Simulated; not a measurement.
The reference is GaAs in the zinc blende structure (space group F-43m, No. 216; a = 5.667 Å).

It is then changed as follows: In replaces 50.0 % of the Ga, ordered in a cell of 8 atoms (starting symmetry Pmn2_1) and fully relaxed.

The other end (x = 1) is InAs in the zinc blende structure (space group F-43m, No. 216): 28.50 Å³/atom, gap 0.08 eV.

Levels (PAW): r2SCAN (500 eV, without spin-orbit coupling); HSE06 (420 eV, spin-orbit coupling left out).

The geometry is relaxed with r2SCAN.

| Quantity | Result |
|---|---|
| r2SCAN band gap | 0.34 eV |

**Question.** What does HSE06 give at this geometry for the band gap?

**Answer.** The band gap rises by 0.33 eV, from 0.34 eV to 0.67 eV.

Single points use the geometry relaxed with r2SCAN. These are small ordered cells, not random alloys; other orderings at the same x differ. Stability against distortions was not tested. A zero or small gap of InAs can be the functional's error rather than a property of the material.
